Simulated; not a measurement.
Surface: Si(100) 2x1 dimer surface, one row of 4 dimers, 5 layers, bottom layer H-capped and fixed, every top atom capped by H; cell 7.7 x 15.3 Å; two neighbouring H replaced by OH; about 5 Å thick over the host's atoms, 24 atoms held; the lower dihydride is canted and the layers over it are shifted sideways by a few tenths of an Å, alike in all states. Computed with PBE-D3(BJ) (plane waves to 420 eV, PAW). Sampling: 2x1x1 k points. The slab states were run without spin polarisation. No spin-orbit coupling. No Hubbard U. Slab thickness, cell and mesh are as stated and are not converged limits. Energies are static: no zero-point or thermal part. Each state was relaxed from one prepared geometry.

End state of this step: the surface fragment of WCl6 exchanges a second ligand with a neighbouring O-H group. Atoms near the product:

```
atom     x (Å)   y (Å)   z (Å)
------  ------  ------  ------
Si(32)   1.668   8.273   7.513
Si(33)   1.669  12.204   7.621
Si(36)   1.018  10.266   6.451
H(60)    1.085  12.323   8.988
H(61)   -3.047  12.216   9.028
O(62)   -3.536   8.240   9.212
O(64)    1.590   8.074   9.187
H(65)    0.329  10.324  10.104
W(a0)    2.847   8.145  10.608
Cl(a2)   4.495   8.493  12.172
Cl(a3)   2.561  10.513  10.567
Cl(a4)   3.066   5.857  10.798
Cl(a5)  -0.912  10.195   9.705
Cl(a6)   1.116   8.061  12.141
```

**Question.** What energy does it take to move HCl into the gas, one a cell, with the surface relaxed behind it, and what are its closest contacts before it leaves?

**Answer.** 0.37 eV. Its closest contacts to the rest of the cell: H(65)...Cl(a3) 2.29 Å, H(65)...H(60) 2.41 Å, H(65)...O(64) 2.74 Å.
